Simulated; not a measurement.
A thermal frame of Pt (fcc), cell Pt32, begun in the crystal structure, held near 2 GPa [in the run: it stayed crystalline; mean temperature 281 K (target 300 K); density 20.65 g/cm³, volume +4 % from the start crystal's], from MD with PBE at 300 K. The numbers are results of PBE (plane waves, PAW), not measurements.

```yaml
plane_wave_cutoff: 420 eV
k-points: 2x2x2 mesh shifted by half a step
Fermi-Dirac width: 0.086 eV
spin: not polarised; no spin-orbit coupling
```

A check of the k-sampling: on the last frame of the same run a denser mesh moved the PBE forces by 0.030 eV/Å rms, the static pressure by 0.35 GPa and the free energy by -3 meV/atom.

```xyz
32
Lattice="7.9473 0.0000 0.0000 0.0000 7.9473 0.0000 0.0000 0.0000 7.9473" Properties=species:S:1:pos:R:3 pbc="T T T"
Pt    -0.0972     0.1470    -0.0785
Pt    -0.1016     2.1871     1.8153
Pt     1.9141     0.2125     1.9661
Pt     1.9777     2.1607    -0.0022
Pt    -0.1169     0.0550     3.7668
Pt    -0.0052     2.0329     5.8430
Pt     1.8952     0.1226     5.7356
Pt     2.0172     2.2273     3.8167
Pt     0.0470     4.0930    -0.1741
Pt    -0.0451     6.1429     1.7442
Pt     1.8916     4.1796     1.9232
Pt     1.9543     6.1197    -0.0811
Pt    -0.0686     4.1143     3.8359
Pt    -0.0197     6.0863     5.9169
Pt     1.8779     4.2043     5.8423
Pt     1.9947     6.2297     3.8736
Pt     3.9071     0.1629    -0.0674
Pt     4.0126     2.1997     1.7622
Pt     5.9020     0.1032     1.8514
Pt     6.0155     2.1383    -0.1502
Pt     4.0595     0.3018     3.9079
Pt     3.9027     2.2242     5.8078
Pt     5.9547     0.0907     5.8318
Pt     5.9907     2.1308     3.8719
Pt     4.0698     4.1232    -0.1743
Pt     3.8681     6.0611     1.8808
Pt     5.9386     4.0886     1.8611
Pt     5.9421     6.1449    -0.1285
Pt     3.8843     4.1916     3.8843
Pt     3.9776     6.1636     5.7994
Pt     5.9146     4.1672     5.8376
Pt     5.9249     6.0175     3.8694
```

Give the forces on atoms 3, 4, 5, 15, 19, 28 (eV/Å).


```csv
atom,Fx Fy Fz
Pt3,0.419 0.030 -0.437
Pt4,-0.030 -0.377 -1.053
Pt5,0.428 0.513 0.483
Pt15,0.799 -0.538 -0.242
Pt19,-0.404 0.110 0.354
Pt28,-0.621 -0.453 0.063
```
